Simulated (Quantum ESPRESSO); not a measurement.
Input and output of a self-consistent single point for Ta3Ru (Fm-3m, 4 atoms in the cell) (Quantum ESPRESSO)

Method: PBEsol, GBRV 1.5 ultrasoft (PBESOL) pseudopotentials (plane waves; Quantum ESPRESSO).

This input was run:

```fortran
&CONTROL
    calculation = 'scf'
    outdir = './work'
    pseudo_dir = './'
    tprnfor = .true.
    tstress = .true.
/
&SYSTEM
    ibrav = 0
    nat = 4
    ntyp = 2
    ecutwfc = 40
    ecutrho = 320
    occupations = 'smearing'
    smearing = 'fd'
    degauss = 0.0036749
/
&ELECTRONS
    conv_thr = 1.0d-10
    mixing_beta = 0.5
/
ATOMIC_SPECIES
Ta   180.9479  ta_pbesol_v1.uspp.F.UPF
Ru   101.0700  ru_pbesol_v1.2.uspp.F.UPF
CELL_PARAMETERS {angstrom}
   0.00000000     3.24821500     3.24821500
   3.24821500     0.00000000     3.24821500
   3.24821500     3.24821500     0.00000000
ATOMIC_POSITIONS {bohr}
Ta    3.06911837    3.06911837    3.06911837
Ta    9.20735512    9.20735512    9.20735512
Ta    6.13823674    6.13823674    6.13823674
Ru    0.00000000    0.00000000    0.00000000
K_POINTS {automatic}
9 9 9  0 0 0
```

Log, with long lists cut:

```
     Message from routine setup:
     using ibrav=0 with symmetry is DISCOURAGED, use correct ibrav instead
     G-vector sticks info
     --------------------
     sticks:   dense  smooth     PW     G-vecs:    dense   smooth      PW
     Sum        1663     835    253                44735    15665    2685

     bravais-lattice index     =            0
     lattice parameter (alat)  =       8.6808  a.u.
     unit-cell volume          =     462.5524 (a.u.)^3
     number of atoms/cell      =            4
     number of atomic types    =            2
     number of electrons       =        55.00
     number of Kohn-Sham states=           34
     kinetic-energy cutoff     =      40.0000  Ry
     charge density cutoff     =     320.0000  Ry
     scf convergence threshold =      1.0E-10
     mixing beta               =       0.5000
     number of iterations used =            8  plain     mixing
     Exchange-correlation= SLA  PW   PSX  PSC
                           (   1   4  10   8   0   0   0)

     crystal axes: (cart. coord. in units of alat)
               a(1) = (   0.000000   0.707107   0.707107 )
               a(2) = (   0.707107   0.000000   0.707107 )
               a(3) = (   0.707107   0.707107   0.000000 )

     reciprocal axes: (cart. coord. in units 2 pi/alat)
               b(1) = ( -0.707107  0.707107  0.707107 )
               b(2) = (  0.707107 -0.707107  0.707107 )
               b(3) = (  0.707107  0.707107 -0.707107 )

     ./ta_pbesol_v1.uspp.F.UPF
     Pseudo is Ultrasoft + core correction, Zval = 13.0
     Using radial grid of  921 points,  7 beta functions with:
     Q(r) pseudized with  6 coefficients,  rinner =    1.300   1.300   1.300
                                                       1.300   1.300   1.300
                                                       1.300

     ./ru_pbesol_v1.2.uspp.F.UPF
     Pseudo is Ultrasoft + core correction, Zval = 16.0
     Using radial grid of  967 points,  6 beta functions with:
     Q(r) pseudized with  8 coefficients,  rinner =    1.300   1.300   1.300
                                                       1.300   1.300

     atomic species   valence    mass     pseudopotential
     Ta               13.00   180.94790     Ta( 1.00)
     Ru               16.00   101.07000     Ru( 1.00)

     48 Sym. Ops., with inversion, found

   Cartesian axes

     site n.     atom                  positions (alat units)
         1        Ta     tau(   1) = (   0.3535534   0.3535534   0.3535534  )
         2        Ta     tau(   2) = (   1.0606602   1.0606602   1.0606602  )
         3        Ta     tau(   3) = (   0.7071068   0.7071068   0.7071068  )
         4        Ru     tau(   4) = (   0.0000000   0.0000000   0.0000000  )

     number of k points=    35  Fermi-Dirac smearing, width (Ry)=  0.0037
                       cart. coord. in units 2pi/alat
        k(    1) = (   0.0000000   0.0000000   0.0000000), wk =   0.0027435
        k(    2) = (   0.0785674   0.0785674  -0.0785674), wk =   0.0219479
        k(    3) = (   0.1571348   0.1571348  -0.1571348), wk =   0.0219479
   [... 32 lines left out ...]

     Dense  grid:    44735 G-vectors     FFT dimensions: (  50,  50,  50)

     Smooth grid:    15665 G-vectors     FFT dimensions: (  36,  36,  36)

     Initial potential from superposition of free atoms

     starting charge      53.9969, renormalised to      55.0000

     negative rho (up, down):  3.578E-01 0.000E+00

     Self-consistent Calculation

     iteration #  1     ecut=    40.00 Ry     beta= 0.50
     Davidson diagonalization with overlap
     ethr =  1.00E-02,  avg # of iterations =  2.0

     Threshold (ethr) on eigenvalues was too large:
     Diagonalizing with lowered threshold

     Davidson diagonalization with overlap
     ethr =  9.37E-04,  avg # of iterations =  1.0

     negative rho (up, down):  3.608E-01 0.000E+00

     total energy              =    -619.45207110 Ry
     estimated scf accuracy    <       0.54304883 Ry

     iteration #  2     ecut=    40.00 Ry     beta= 0.50
     Davidson diagonalization with overlap
     ethr =  9.87E-04,  avg # of iterations =  2.1

     negative rho (up, down):  3.614E-01 0.000E+00

     total energy              =    -619.35882685 Ry
     estimated scf accuracy    <       0.82348672 Ry

     iteration #  3     ecut=    40.00 Ry     beta= 0.50
     Davidson diagonalization with overlap
     ethr =  9.87E-04,  avg # of iterations =  2.2

     negative rho (up, down):  3.647E-01 0.000E+00

     total energy              =    -619.49699293 Ry
     estimated scf accuracy    <       0.62470808 Ry

   [... 10 blocks of this kind left out ...]

     iteration # 14     ecut=    40.00 Ry     beta= 0.50
     Davidson diagonalization with overlap
     ethr =  3.47E-12,  avg # of iterations =  4.0

     negative rho (up, down):  3.674E-01 0.000E+00

     total energy              =    -619.55543394 Ry
     estimated scf accuracy    <          1.8E-09 Ry

     iteration # 15     ecut=    40.00 Ry     beta= 0.50
     Davidson diagonalization with overlap
     ethr =  3.24E-12,  avg # of iterations =  2.6

     negative rho (up, down):  3.674E-01 0.000E+00

     End of self-consistent calculation

          k = 0.0000 0.0000 0.0000 (  1989 PWs)   bands (ev):

   -53.3339 -48.2541 -48.2154 -47.5647 -23.3280 -23.3280 -23.3280 -14.8272
   -14.8272 -14.8272 -14.7904 -14.7904 -14.7904 -13.9731 -13.9731 -13.9731
    11.2800  14.7660  14.7660  16.7263  16.7263  16.7263  17.5831  17.5831
    17.5831  19.2200  19.2200  19.2200  20.3074  20.3074  23.8113  23.8113
    24.2258  24.2258

          k = 0.0786 0.0786-0.0786 (  1983 PWs)   bands (ev):

   -53.3338 -48.2524 -48.2162 -47.5657 -23.3282 -23.3282 -23.3280 -14.8832
   -14.8526 -14.8526 -14.7690 -14.7690 -14.7236 -13.9855 -13.9679 -13.9679
    11.4841  14.8930  14.8930  16.4566  16.6828  16.6828  17.5501  17.6072
    17.6072  19.1303  19.1303  19.3451  20.3393  20.3393  23.4631  23.6973
    23.6976  23.8976

   [... 33 blocks of this kind left out ...]

     the Fermi energy is    19.3239 ev

!    total energy              =    -619.55543394 Ry
     estimated scf accuracy    <          2.1E-11 Ry
     smearing contrib. (-TS)   =      -0.00141029 Ry
     internal energy E=F+TS    =    -619.55402365 Ry

     The total energy is F=E-TS. E is the sum of the following terms:
     one-electron contribution =     -94.05266486 Ry
     hartree contribution      =      76.62977700 Ry
     xc contribution           =    -151.73894409 Ry
     ewald contribution        =    -450.39219170 Ry

     convergence has been achieved in  15 iterations

     negative rho (up, down):  3.674E-01 0.000E+00

     Forces acting on atoms (cartesian axes, Ry/au):

     atom    1 type  1   force =     0.00000000    0.00000000    0.00000000
   [... zero for the other atoms too ...]

     Total force =     0.000000     Total SCF correction =     0.000000

     negative rho (up, down):  3.674E-01 0.000E+00
          total   stress  (Ry/bohr**3)                   (kbar)     P=     -121.91
  -0.00082873  -0.00000000   0.00000000         -121.91       -0.00        0.00
   0.00000000  -0.00082873   0.00000000            0.00     -121.91        0.00
   0.00000000   0.00000000  -0.00082873            0.00        0.00     -121.91

   JOB DONE.
```

The run converged in 15 iterations.

The starting cell comes from a database of computed structures (which also holds hypothetical and non-ambient phases and stackings), without a prior relaxation at this level. Its lattice was rescaled by a random factor within 2.5 % of one. Spin polarisation is off. With a pressure of about -12 GPa the cell is away from its equilibrium volume at this level.

Cost on one core of a shared machine: roughly 50 s.
